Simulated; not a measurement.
The reference is TlCl in the CsCl type structure (space group Pm-3m, No. 221).

```
CELL_PARAMETERS angstrom
      3.90007     0.00000     0.00000
      0.00000     3.90007     0.00000
      0.00000     0.00000     3.90007
ATOMIC_POSITIONS crystal
  Tl 0.00000 0.00000 0.00000
  Cl 0.50000 0.50000 0.50000
```

Cartesian axes are those of the cell as printed.

The values are results of an electronic-structure code, PBE, PAW, cutoff 420 eV, no spin-orbit coupling, not measurements.

For the base:

Volume per atom: 29.66 Å³
Band gap: 2.20 eV
Electron mass: 0.18 mₑ along k, 0.31 mₑ across (at X)
Pressure: 0.0 kbar

It is then changed as follows: tensile biaxial strain of 2.50 % in the plane normal to [001], as in epitaxy on a mismatched substrate; the out-of-plane cell vector and the atoms relax.

How does this affect the volume per atom, band gap, electron mass and pressure?

The volume per atom increases by 1.04 Å³ to 30.70 Å³; the band gap drops by 0.10 eV (2.20 eV → 2.10 eV); the electron mass goes from 0.18 mₑ along k, 0.31 mₑ across (at X) to 0.18 mₑ along k, 0.32 mₑ across (at X); the pressure (mean of the normal stresses, compression positive) goes from zero to -7.1 kbar.

Spin-orbit coupling, missing from the scalar runs, can matter with Tl. Effective masses come from finite differences of ±0.01 Å⁻¹. Along k means along the line from Γ to the band edge. Stability against distortions was not tested.
